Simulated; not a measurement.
Take Rh in the fcc (Cu type) structure (space group Fm-3m, No. 225; a = 3.832 Å; relaxed with 0.1 eV smearing) as the base. Axes: x, y, z lie along the cube axes.

The values are results of plane-wave PAW DFT at the PBE level (unnamed code 420 eV), no spin-orbit coupling, earlier PAW set, not measurements.

A first run, uniaxial strain ε_zz = −1.27 %, gives secant values C11 ≈ 420 GPa and C12 ≈ 190 GPa from its stress. A second run applies isotropic strain −1.04 %.

What does linear elasticity predict for the bulk modulus −ΔP/(ΔV/V₀) in the second run, and what does the run give?

Linear elasticity: (C11 + 2 C12)/3 = 270 GPa. The run gives 280 GPa; any difference comes from nonlinear terms at these strains and numerical noise.

Whether these cells are dynamically stable was not tested. The final runs are not spin-polarised.
